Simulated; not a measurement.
A structure of (Y,La)N alloy cell LaYN2 (wurtzite start) off equilibrium:

```
CELL_PARAMETERS angstrom
      8.30067     0.00467    -0.00036
      0.00406     7.23997    -0.00356
     -0.00012    -0.00425     5.13337
ATOMIC_POSITIONS crystal
  Y  0.99530 0.34089 0.93547
  Y  0.50473 0.32648 0.93764
  La 0.24658 0.82929 0.93950
  La 0.75274 0.84230 0.93745
  La 0.24474 0.17073 0.43625
  Y  0.75514 0.17486 0.43599
  La 0.50530 0.65627 0.43986
  Y  0.99541 0.66250 0.43751
  N  0.98803 0.34417 0.43548
  N  0.51143 0.32097 0.43648
  N  0.23661 0.81800 0.44102
  N  0.76563 0.84796 0.44074
  N  0.24759 0.18601 0.94115
  N  0.75308 0.18317 0.93505
  N  0.50040 0.64206 0.94086
  N  0.99729 0.65434 0.93755
```

Level of theory: PBE (plane waves to 420 eV, PAW). Spin–orbit coupling is left out. Its k-point mesh 3×4×4, Fermi–Dirac width 0.01 eV.

**Question.** What forces act on the atoms (eV/Å, in the order given), and what is the pressure?

**Answer.** 
```tsv
atom	Fx	Fy	Fz
Y1	-0.044	0.091	0.059
Y2	-0.015	0.085	0.021
La3	-0.120	-0.220	-0.063
La4	0.067	-0.134	0.011
La5	-0.059	0.060	0.049
Y6	0.050	0.026	0.053
La7	0.046	-0.071	-0.070
Y8	0.035	-0.049	0.014
N9	0.143	-0.040	0.047
N10	-0.188	0.095	0.021
N11	0.130	-0.037	-0.034
N12	-0.013	-0.015	-0.064
N13	0.005	-0.084	-0.073
N14	0.029	-0.183	0.045
N15	-0.084	0.170	-0.029
N16	0.019	0.304	0.015
```

Pressure: 0.63 GPa.
